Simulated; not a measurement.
KMgF3: energy against strain

KMgF3 (cubic perovskite, Pm-3m, 13.327 Å³/atom at rest) under an equal strain ε in the (001) plane with the normal axis free, as in a coherent film. PBE in a plane-wave DFT program (PAW, default set), 420 eV, 8×8×8 Γ-centred mesh, Fermi-Dirac smearing 0.05 eV; ions are relaxed within the symmetry of each cell.

Here s stands for strain and y for E less E0.

```
strain (%)  E less E0 (meV/atom)
----------  --------------------
-1.20                       1.69
-0.60                       0.42
0.00                        0.00
0.60                        0.41
1.20                        1.55
3.00                           ?
```

Using a parabola, estimate the missing y at s = 3.00 from the other rows, showing the fit.

Least squares gives y = 0.007 - 0.0483·s + 1.1210·s². Residuals (row less fit): 0.011, -0.020, -0.007, 0.028, -0.013; standard error 0.028 (degrees of freedom: 2). Twice the quadratic coefficient over the volume, 2 × 1.1210 meV × 10⁴ × 0.1602 / 13.327 Å³, is twice the biaxial elastic modulus of this plane = 270 ± 5 GPa. At the withheld row, y = 0.007 - 0.0483 × 3.0 + 1.1210 × 3.0² = 9.951 meV/atom. The calculation gives 9.15 meV/atom, 0.801 meV/atom below the prediction (8.8 % of the range of y in the table). The row lies outside the fitted rows, so this is an extrapolation. From the scatter of the fitted rows alone, a prediction at this place has a standard error of 0.178 meV/atom, so the miss is 4.5 times that.

One order more, fitted to all 11 runs of the series, follows each within 0.02, so the miss is the next term of a smooth law. The primitive cell can neither tilt nor turn polar against its symmetry, as such crystals can under strain. Rows are the converged runs of the series near zero and its far end; series whose fitted rows scatter by over a few per cent of the range, as at a crossing or softening among them, aren't shown in this form. Most that stay on the fit to the last digits aren't either.
